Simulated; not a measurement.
The reference is TiB$_{2}$ (space group P6/mmm, No. 191; a = 3.017 Å, c = 3.185 Å). Axes: x lies along a and z along c of the hexagonal cell.

Method: PBEsol (PAW; 420 eV plane waves; no SOC), earlier PAW set.

Strains are applied to the cell and any free atomic positions relax; under biaxial strain the out-of-plane vector relaxes too.

One change was made to it. Results:

The pressure (mean of the normal stresses, compression positive) goes from zero to 23.0 GPa; the shortest interatomic distance falls by 0.073 Å to 1.669 Å; the band gap stays zero.

Task: Name the change that was made.
A) uniaxial strain ε_zz = −3.48 %
B) tensor shear ε_xz = +2.61 %
C) isotropic strain −0.86 %
D) biaxial strain −4.21 %, plane normal [001], relaxed out of plane

Result: D, biaxial strain −4.21 %, plane normal [001], relaxed out of plane. For comparison, the pressure in the other runs: isotropic strain −0.86 % gives 7.3 GPa; uniaxial strain ε_zz = −3.48 % gives 9.0 GPa; tensor shear ε_xz = +2.61 % gives 0.9 GPa.

The mesh was chosen for an insulator and is coarse for the gapless case. Without a gap, meshes like the base's 13×13×10 leave anisotropic stresses uncertain by several tenths of a GPa, and small strain energies with them. Stability against distortions was not tested. All final runs are without spin polarisation.
